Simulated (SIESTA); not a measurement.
# SIESTA run on SrO (Fm-3m, 2 atoms in the cell): self-consistent single point

Level of theory: GGA PBE, numerical atomic orbitals DZP, PseudoDojo PBE standard norm-conserving potentials (rewritten from UPF to PSML) (SIESTA).

This input was run:

```
# files in the folder: Sr.psml O.psml (PseudoDojo PBE standard)
SystemName  SrO
SystemLabel sro

NumberOfAtoms                2
NumberOfSpecies              2
%block ChemicalSpeciesLabel
  1 38 Sr
  2 8 O
%endblock ChemicalSpeciesLabel
LatticeConstant              1.0 Ang
%block LatticeVectors
     0.000000000    2.580000000    2.580000000
     2.580000000    0.000000000    2.580000000
     2.580000000    2.580000000    0.000000000
%endblock LatticeVectors
AtomicCoordinatesFormat      Ang
%block AtomicCoordinatesAndAtomicSpecies
     0.000000000    0.000000000    0.000000000  1
     2.580000000    2.580000000    2.580000000  2
%endblock AtomicCoordinatesAndAtomicSpecies

XC.functional                GGA
XC.authors                   PBE
PAO.BasisSize                DZP
PAO.EnergyShift              0.005 Ry
MeshCutoff                   350 Ry
%block kgrid.MonkhorstPack
    8   0   0  0.0
    0   8   0  0.0
    0   0   8  0.0
%endblock kgrid.MonkhorstPack
OccupationFunction           FD
ElectronicTemperature        50.0 meV

MaxSCFIterations             150
SCF.Mixer.Method             Pulay
SCF.Mixer.Weight             0.1
SCF.Mixer.History            8
SCF.DM.Tolerance             1.0E-05
Diag.ParallelOverK           true
WriteForces                  true
```

The program printed (abridged):

```
reinit: Reading from file input.fdf

reinit: System Name: SrO
reinit: System Label: sro

coor:   Atomic-coordinates input format  =     Cartesian coordinates
coor:                                          (in Angstroms)

siesta: Atomic coordinates (Bohr) and species
siesta:      0.00000   0.00000   0.00000  1        1
siesta:      4.87549   4.87549   4.87549  2        2

siesta: System type = bulk

initatomlists: Number of atoms, orbitals, and projectors:      2    22    31

siesta: ******************** Simulation parameters ****************************
redata: Spin configuration                          = none
redata: Time-Reversal Symmetry                      = T
redata: Number of Atomic Species                    =        2
redata: Mesh Cutoff                                 =   350.0000 Ry
redata: Net charge of the system                    =     0.0000 |e|
redata: Min. number of SCF Iter                     =        0
redata: Max. number of SCF Iter                     =      150
redata: SCF convergence failure will abort job
redata: SCF mix quantity                            = Hamiltonian
redata: Mix DM or H after convergence               =   F
redata: Recompute H after scf cycle                 =   F
redata: Mix DM in first SCF step                    =   T
redata: No kicks to SCF
redata: DM Mixing Weight for Kicks                  =     0.5000
redata: Require Harris convergence for SCF          =   F
redata: Harris energy tolerance for SCF             =     0.000100 eV
redata: Require DM convergence for SCF              =   T
redata: DM tolerance for SCF                        =     0.000010
redata: Require EDM convergence for SCF             =   F
redata: EDM tolerance for SCF                       =     0.001000 eV
redata: Require H convergence for SCF               =   T
redata: Hamiltonian tolerance for SCF               =     0.001000 eV
redata: Require (free) Energy convergence for SCF   =   F
redata: (free) Energy tolerance for SCF             =     0.000100 eV
redata: Using DFT-D3 dispersion                     =   F
redata: Using Saved Data (generic)                  =   F
redata: Method of Calculation                       = Diagonalization
redata: Electronic Temperature                      =   580.2259 K
redata: Number of TDED substeps                     =        3
redata: Dynamics option                             = Single-point calculation
redata: Save all siesta data in one NC              =   F
redata: ***********************************************************************

%block SCF.Mixers
  Pulay
%endblock SCF.Mixers

%block SCF.Mixer.Pulay
  # Mixing method
  method pulay
  variant stable

  # Mixing options
  weight 0.1000
  weight.linear 0.1000
  history 8
%endblock SCF.Mixer.Pulay

DM_history_depth set to one: no extrapolation allowed by default for geometry relaxation
Size of DM history Fstack: 1
Total number of electrons:    16.000000
Total ionic charge:    16.000000

* ProcessorY, Blocksize:    1  23

* Orbital distribution balance (max,min):    22    22

k-point displ. along   1 input, could be:     0.00    0.50
k-point displ. along   2 input, could be:     0.00    0.50
k-point displ. along   3 input, could be:     0.00    0.50
 Kpoints in:          320 . Kpoints trimmed:          296

siesta: k-grid: Number of k-points = 296
siesta: k-points from Monkhorst-Pack grid
siesta: k-cutoff (effective) =    14.595 Ang
siesta: k-point supercell and displacements
siesta: k-grid:     8     0     0      0.000
siesta: k-grid:     0     8     0      0.000
siesta: k-grid:     0     0     8      0.000

diag: Algorithm                                     = D&C
diag: Parallel over k                               =   F
diag: Use parallel 2D distribution                  =   F
diag: Parallel block-size                           = 23
diag: Parallel distribution                         =     1 x     1
diag: Used triangular part                          = Lower
diag: Absolute tolerance                            =  0.100E-15
diag: Orthogonalization factor                      =  0.100E-05
diag: Memory factor                                 =  1.0000

superc: Internal auxiliary supercell:     7 x     7 x     7  =     343
superc: Number of atoms, orbitals, and projectors:    686   7546  10633

                        Single-point calculation

superc: Internal auxiliary supercell:     7 x     7 x     7  =     343
superc: Number of atoms, orbitals, and projectors:    686   7546  10633

outcell: Unit cell vectors (Ang):
        0.000000    2.580000    2.580000
        2.580000    0.000000    2.580000
        2.580000    2.580000    0.000000

outcell: Cell vector modules (Ang)   :    3.648671    3.648671    3.648671
outcell: Cell angles (23,13,12) (deg):     60.0000     60.0000     60.0000
outcell: Cell volume (Ang**3)        :     34.3470
new_DM -- step:     1
Initializing Density Matrix...

Attempting to read DM from file... Failed...
DM filled with atomic data:

InitMesh: MESH = 36 x 36 x 36 = 46656
InitMesh: Mesh cutoff (required, used) =   350.000   403.579 Ry

stepf: Fermi-Dirac step function

        iscf     Eharris(eV)        E_KS(eV)     FreeEng(eV)     dDmax    Ef(eV) dHmax(eV)
   scf:    1    -1361.702136    -1378.733284    -1378.733284  1.418696 -8.533898 13.453360
   scf:    2    -1382.385558    -1380.661595    -1380.661595  0.221901 -8.882321  9.682416
   scf:    3    -1383.063116    -1382.766841    -1382.766841  0.556215 -6.680549  1.050986
   scf:    4    -1374.716857    -1379.932674    -1379.932674  0.711922 -6.489068 11.198066
   scf:    5    -1384.226718    -1382.635800    -1382.635800  0.480853 -6.996386  2.704952
   scf:    6    -1382.880380    -1382.779166    -1382.779166  0.085667 -7.088594  1.089560
   scf:    7    -1382.812466    -1382.806589    -1382.806589  0.064090 -6.310425  0.066416
   scf:    8    -1382.806553    -1382.806572    -1382.806572  0.000660 -6.305104  0.072815
mix: Pulay -- inversion failed, > SVD [rank/size] 4 / 7
   scf:    9    -1382.806571    -1382.806571    -1382.806571  0.000076 -6.305347  0.073193
mix: Pulay -- inversion failed, > SVD [rank/size] 4 / 7
   scf:   10    -1382.806718    -1382.806650    -1382.806650  0.001622 -6.304438  0.046536
mix: Pulay -- inversion failed, > SVD [rank/size] 4 / 7
   scf:   11    -1382.806526    -1382.806592    -1382.806592  0.001332 -6.302157  0.068334
mix: Pulay -- inversion failed, > SVD [rank/size] 3 / 7
   scf:   12    -1382.806722    -1382.806706    -1382.806706  0.004514 -6.297405  0.008274
mix: Pulay -- inversion failed, > SVD [rank/size] 4 / 7
   scf:   13    -1382.806706    -1382.806707    -1382.806707  0.000934 -6.298516  0.004061
mix: Pulay -- inversion failed, > SVD [rank/size] 4 / 7
   scf:   14    -1382.806708    -1382.806708    -1382.806708  0.000308 -6.298267  0.000017
mix: Pulay -- inversion failed, > SVD [rank/size] 4 / 7
   scf:   15    -1382.806708    -1382.806708    -1382.806708  0.000001 -6.298267  0.000004

SCF Convergence by DM+H criterion
max |DM_out - DM_in|         :     0.0000012143
max |H_out - H_in|      (eV) :     0.0000043791
SCF cycle converged after 15 iterations

Using DM_out to compute the final energy and forces

siesta: E_KS(eV) =            -1382.8067

siesta: E_KS - E_eggbox =     -1382.8067

siesta: Atomic forces (eV/Ang):
     1   -0.000000    0.000000   -0.000000
     2   -0.000000    0.000000    0.000000
   Tot   -0.000000    0.000000   -0.000000
   Max    0.000000
   Res    0.000000    sqrt( Sum f_i^2 / 3N )
   Max    0.000000    constrained

Stress tensor Voigt[x,y,z,yz,xz,xy] (kbar):      -43.94      -43.94      -43.94        0.02        0.02        0.02
(Free)E + p*V (eV/cell)    -1381.8647
Target enthalpy (eV/cell)    -1382.8067

siesta: Program's energy decomposition (eV):
siesta: Ebs     =      -324.709817
siesta: Eions   =      2292.865237
siesta: Ena     =       625.154102
siesta: Ekin    =       554.907356
siesta: Enl     =        67.675863
siesta: Eso     =         0.000000
siesta: Edftu   =         0.000000
siesta: DEna    =         5.229418
siesta: DUscf   =         1.451671
siesta: DUext   =         0.000000
siesta: Ex      =      -320.593252
siesta: Ec      =       -23.766628
siesta: Exc     =      -344.359880
siesta: Eharris =     -1382.806708
siesta: Etot    =     -1382.806708
siesta: FreeEng =     -1382.806708

siesta: Stress tensor (static) (eV/Ang**3):
siesta:    -0.027425    0.000014    0.000014
siesta:     0.000014   -0.027425    0.000014
siesta:     0.000014    0.000014   -0.027425

siesta: Cell volume =         34.347024 Ang**3

siesta: Pressure (static):
siesta:                Solid            Molecule  Units
siesta:           0.00029870          0.00029870  Ry/Bohr**3
siesta:           0.02742541          0.02742541  eV/Ang**3
siesta:          43.94035805         43.94035805  kBar
```

The run converged in 15 iterations.

The starting cell has typed, rounded lattice constants, without a prior relaxation at this level. Values carry the incompleteness of an atom-centred basis. With a pressure of about 4 GPa the cell is away from its equilibrium volume at this level.
